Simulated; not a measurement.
Input:

```
CELL_PARAMETERS angstrom
      4.15886     0.00000     0.00000
      2.07943     3.60168     0.00000
      2.07943    -1.20056     3.30200
ATOMIC_POSITIONS crystal
  Ge 0.00244 0.99878 0.99634
  Ge 0.49756 0.25122 0.75366
```

No spin polarisation.

Calculations: Kohn–Sham DFT with the PBE functional, run with PAW and 420 eV plane waves, spin-orbit coupling left out. k-mesh 14×14×14 (Γ-centred); smearing 0.05 eV (Fermi–Dirac).

Q: Predict the band gap, space group and pressure.

A: Band gap: zero
Space group: R-3m (No. 166)
Pressure (mean of the normal stresses, compression positive): -1.8 GPa

The cells carry an imposed strain or load. Whether these cells are dynamically stable was not tested. The cell was made from Ge in the diamond structure (space group Fd-3m, No. 227) by this change: biaxial strain +2.08 %, plane normal [111], relaxed out of plane.
